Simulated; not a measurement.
A 55-atom cell of Cu interstitial in bulk 2H MoS2, charge +1, off equilibrium (a step of a relaxation). The numbers are results of PBE-D3(BJ), PAW (plane waves to 420 eV), not measurements. 3×3×2 Γ-centred k-points, no spin polarisation. The relaxation began from host sites, with small random moves. Other starts of this defect can end lower.

```
55
Lattice="9.448 0.000 0.000 -4.724 8.182 0.000 0.000 0.000 12.089" Properties=species:S:1:pos:R:3 pbc="T T T"
Mo     0.003     1.790     3.132
Mo     1.530     0.917     8.954
S     -0.052     1.837     7.405
S     -0.018     1.824    10.536
S      1.584     0.901     1.553
S      1.603     0.902     4.681
Mo    -1.560     4.544     3.114
Mo    -0.008     3.657     8.979
S     -1.568     4.570     7.397
S     -1.572     4.569    10.553
S      0.009     3.610     1.557
S      0.009     3.626     4.673
Mo    -3.174     7.257     3.123
Mo    -1.572     6.374     8.976
S     -3.139     7.273     7.386
S     -3.143     7.294    10.544
S     -1.578     6.365     1.563
S     -1.556     6.374     4.657
Mo     3.175     1.816     3.106
Mo     4.720     0.896     8.971
S      3.132     1.802     7.409
S      3.125     1.794    10.526
S      4.755     0.925     1.536
S      4.750     0.915     4.673
Mo     1.579     4.550     3.110
Mo     3.139     3.626     8.976
S      1.565     4.566     7.415
S      1.572     4.562    10.538
S      3.163     3.634     1.544
S      3.165     3.631     4.669
Mo     0.036     7.281     3.099
Mo     1.568     6.385     8.982
S      0.000     7.267     7.397
S     -0.008     7.278    10.550
S      1.631     6.380     1.550
S      1.617     6.382     4.664
Mo     6.314     1.832     3.108
Mo     7.841     0.912     8.979
S      6.283     1.845     7.420
S      6.282     1.845    10.521
S      7.891     0.928     1.518
S      7.868     0.923     4.694
Mo     4.756     4.514     3.107
Mo     6.304     3.679     8.977
S      4.716     4.558     7.407
S      4.714     4.565    10.533
S      6.332     3.635     1.532
S      6.323     3.630     4.685
Mo     3.189     7.315     3.113
Mo     4.749     6.372     8.968
S      3.159     7.273     7.420
S      3.176     7.279    10.545
S      4.727     6.338     1.530
S      4.721     6.332     4.678
Cu    -0.017    -0.056     0.025
```

Task: Which atoms (counted from 1) feel the largest forces, and how much energy is released by the end of this relaxation?

Result: 
```
atom     Fx     Fy     Fz  size (eV/Å)
----  -----  -----  -----  -----------
Mo49  -0.46  -0.87   0.01         0.98
Mo13   0.83   0.13  -0.09         0.85
Mo1    0.19   0.67  -0.18         0.72
Mo2    0.59  -0.13  -0.03         0.61
Mo38   0.37   0.28  -0.20         0.51
Mo43  -0.36   0.31  -0.06         0.48
```
Relaxation lowers the energy by 0.24 eV.
